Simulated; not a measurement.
## Mg2Ge, pressure series

Base system: Mg$_{2}$Ge in the anti-fluorite structure (space group Fm-3m, No. 225).

Space group Fm-3m (No. 225); a = 6.367 Å, b = 6.367 Å, c = 6.367 Å, α = 90.00°, β = 90.00°, γ = 90.00°

```tsv
atom	site	symmetry	x	y	z
Ge	4a	m-3m	0.0000	0.0000	0.0000
Mg	8c	-43m	0.2500	0.2500	0.2500
```
(The calculation used a cell of 3 atoms; values per cell refer to that cell.)

Cell and atoms are relaxed at each pressure.

All numbers come from r2SCAN, without spin-orbit coupling.

```csv
case,band gap,electron mass,shortest interatomic distance
base,0.44 eV,"0.53 mₑ along k, 0.19 mₑ across (at X)",2.757 Å
pressure −2 GPa,0.47 eV,"0.53 mₑ along k, 0.19 mₑ across (at X)",2.793 Å
pressure −1 GPa,0.45 eV,"0.53 mₑ along k, 0.19 mₑ across (at X)",2.774 Å
pressure 0.3 GPa,0.43 eV,"0.53 mₑ along k, 0.19 mₑ across (at X)",2.752 Å
pressure 0.7 GPa,0.43 eV,"0.53 mₑ along k, 0.19 mₑ across (at X)",2.746 Å
pressure 1.5 GPa,0.42 eV,"0.53 mₑ along k, 0.19 mₑ across (at X)",2.734 Å
pressure 3 GPa,0.40 eV,"0.53 mₑ along k, 0.19 mₑ across (at X)",2.713 Å
pressure 5 GPa,0.37 eV,"0.53 mₑ along k, 0.18 mₑ across (at X)",2.687 Å
pressure 7.5 GPa,0.34 eV,"0.54 mₑ along k, 0.18 mₑ across (at X)",2.659 Å
pressure 10 GPa,0.32 eV,"0.54 mₑ along k, 0.18 mₑ across (at X)",2.634 Å
```

Load acts through the strain it causes; cell and atoms are relaxed under it. Masses are band curvatures over ±0.01 Å⁻¹ around the edge. Along k means along the line from Γ to the band edge. Whether these cells are dynamically stable was not tested. Competing high-pressure phases were not computed.
